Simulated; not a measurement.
# BeBr₂ (Ibam, No. 72)

Calculation: HSE06 (PAW).

Run with plane-wave cutoff 500 eV, 6×6×6 k mesh, gaussian smearing 0.02 eV, scalar-relativistic PAW data made under PBE.

Cell (relaxed with r²SCAN):

```
CELL_PARAMETERS angstrom
     -2.88776     5.36244     2.77971
      2.88776    -5.36244     2.77971
      2.88776     5.36244    -2.77971
ATOMIC_POSITIONS crystal
  Be 0.25000 0.25000 0.00000
  Be 0.75000 0.75000 0.00000
  Br 0.11198 0.20747 0.31945
  Br 0.88802 0.79253 0.68055
  Br 0.38802 0.70747 0.09549
  Br 0.61198 0.29253 0.90451
```

```yaml
band_gap: 6.52 eV (on the SCF k mesh)
```

Note: cell and atoms aren't relaxed at this level (largest force component 0.13 eV/Å); the cell has widely spaced layers and the level no dispersion term, so their spacing and the moduli can rest on weak binding.

Spin–orbit coupling is not included.

Computed values are for the static lattice.

The program is a first-principles code.
